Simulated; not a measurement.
Defect: Ti-vacancy pair (Ti on one host Cu site, one Cu site vacant) in fcc Cu, neutral cell. All values below come from PBE, PAW (plane waves to 420 eV).

32-site cell at the relaxed PBE lattice, a 2×2×2 k-point mesh shifted by half a step, smearing 0.10 eV, spin-restricted, no finite-size correction. Energies are static. Forms of the defect that were not tried may lie lower. The start lies 0.070 eV above the lowest site run (PBE).

Barriers: single points on a 4×4×4 k-point mesh shifted by half a step at the bands' geometries (they differ from the bands' own by up to 0.24 eV, and are uncertain by about as much).

The step: the Ti atom itself jumps into the vacancy (Ti-vacancy distance between ideal sites 2.57 Å throughout). Atoms about the jump, Cartesian Å from the middle of the jump, before and after:

```
atom     x0     y0     z0     x1     y1     z1
----  -----  -----  -----  -----  -----  -----
Ti1    0.00  -0.81  -0.81   0.00   0.81   0.81
Cu2   -1.87   0.94  -0.91  -1.87   0.91  -0.94
Cu3   -1.87  -0.91   0.93  -1.87  -0.93   0.91
Cu4    1.86  -0.90   0.94   1.86  -0.94   0.90
Cu5    1.86   0.94  -0.91   1.86   0.91  -0.94
Cu6    0.00  -0.87   2.67   0.00  -0.93   2.73
Cu7    0.00   0.93  -2.73   0.00   0.87  -2.67
Cu8    0.00  -2.73   0.93   0.00  -2.67   0.87
Cu9    0.00   2.67  -0.87   0.00   2.73  -0.93
Cu10  -1.80   0.91   2.69  -1.80   0.90   2.73
Cu11  -1.80  -2.73  -0.90  -1.80  -2.69  -0.91
Cu12   1.81  -2.73  -0.90   1.80  -2.70  -0.91
Cu13   1.79   2.70   0.91   1.80   2.73   0.90
Cu14  -1.80  -0.90  -2.73  -1.79  -0.91  -2.70
Cu15  -1.79   2.70   0.91  -1.80   2.73   0.90
Cu16   1.80   0.91   2.70   1.81   0.90   2.73
Cu17   1.80  -0.90  -2.73   1.79  -0.91  -2.70
```

### Question
Give the saddle-point geometry and the barrier.

### Answer

| atom | x | y | z |
|---|---|---|---|
| Ti1 | 0.00 | 0.00 | -0.01 |
| Cu2 | -2.02 | 0.98 | -0.99 |
| Cu3 | -2.02 | -0.99 | 0.97 |
| Cu4 | 2.03 | -0.98 | 0.97 |
| Cu5 | 2.03 | 0.98 | -0.99 |
| Cu6 | 0.00 | -0.90 | 2.66 |
| Cu7 | 0.00 | 0.89 | -2.68 |
| Cu8 | 0.00 | -2.67 | 0.89 |
| Cu9 | 0.00 | 2.66 | -0.91 |
| Cu10 | -1.73 | 0.88 | 2.66 |
| Cu11 | -1.73 | -2.67 | -0.90 |
| Cu12 | 1.74 | -2.67 | -0.90 |
| Cu13 | 1.74 | 2.66 | 0.88 |
| Cu14 | -1.73 | -0.89 | -2.68 |
| Cu15 | -1.74 | 2.66 | 0.88 |
| Cu16 | 1.74 | 0.88 | 2.66 |
| Cu17 | 1.74 | -0.89 | -2.68 |
It lies 0.50 eV above the start and 0.50 eV above the end. The program found a first-order saddle point.
